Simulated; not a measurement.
Take CuRhO$_{2}$ (space group R-3m, No. 166; a = 3.0712 Å, c = 16.9149 Å (hexagonal axes)) as the base. Axes: x lies along a and z along c of the hexagonal cell.

It is then changed as follows: biaxial strain −0.93 %, plane normal [001], relaxed out of plane (Cartesian); in-plane vectors clamped, the third vector and the atoms free.

Levels (PAW): PBEsol (420 eV, no spin-orbit coupling); PBEsol+SOC (420 eV, noncollinear with spin-orbit coupling).

The geometry is relaxed with PBEsol.

```
Property                      Result
--------------------------  --------
PBEsol band gap              0.66 eV
PBEsol smallest direct gap   0.98 eV
PBEsol pressure             1.33 GPa
```

Task: Predict the band gap, smallest direct gap and pressure from PBEsol+SOC.

Result: The band gap increases by 0.01 eV, from 0.66 eV to 0.67 eV; the smallest direct gap grows by 0.01 eV (0.98 eV → 0.99 eV); the pressure grows by 0.18 GPa to 1.51 GPa.

Single points use the geometry relaxed with PBEsol. Differences between runs with and without spin-orbit coupling are approximate. No phonon test of stability was made. No Hubbard U is applied. The runs without spin-orbit coupling are not spin-polarised.
